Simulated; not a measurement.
**Solutes and vacancies in bcc Mo**

Formation energies count from pure Mo and from bcc Ta; bcc W; fcc Cu; hcp Re; hcp Ru; hcp Ti; silicon. The vacancy alone costs 2.96 eV. A pair binds by E_b = E_f(vacancy) + E_f(solute) − E_f(pair), positive where they attract.

The numbers are results of PBE, PAW (plane waves to 420 eV), not measurements. Neutral supercells at the host's relaxed lattice constants (Mo 54 sites, 4×4×4 shifted k-points), energies extrapolated to zero smearing, cell size and k-points not converged, no vibrational terms, no spin–orbit coupling. The defect cells aren't spin-polarised.

```
solute  E_f, solute on a site (eV)         moment (μB)      vacancy  E_f, pair (eV)
------  --------------------------  ------------------  -----------  --------------
Si                           -0.46  not spin-polarised  2.74 Å away            2.23
Ti                           -0.72  not spin-polarised  2.74 Å away            2.21
Cu                            1.04  not spin-polarised  2.74 Å away            3.76
Ru                            0.47  not spin-polarised  2.74 Å away            3.17
Ta                           -0.43  not spin-polarised  2.74 Å away            2.48
W                            -0.01  not spin-polarised  2.74 Å away            2.98
Re                            0.01  not spin-polarised  2.74 Å away            2.93
```

**Question.** Work out the binding energies. Which solutes hold a vacancy, and which push it away?

**Answer.** Si 2.96 + (-0.46) − 2.23 = 0.27; Ti 2.96 + (-0.72) − 2.21 = 0.03; Cu 2.96 + (1.04) − 3.76 = 0.24; Ru 2.96 + (0.47) − 3.17 = 0.26; Ta 2.96 + (-0.43) − 2.48 = 0.05; W 2.96 + (-0.01) − 2.98 = -0.03; Re 2.96 + (0.01) − 2.93 = 0.04 (eV). Bound by over 0.05 eV: Si, Ru, Cu; repelled by over 0.05 eV: none.

**Question.** Take all 8 neighbouring sites as alike. By what factor does 1 at.% of Si raise the equilibrium number of vacancies at 673 K?

**Answer.** Sites away from solutes keep their share, 1 − 8c, and the 8c sites beside one gain exp(E_b/kT): 1 − 0.08 + 0.08 × exp(0.27/0.0580) = 9.3.
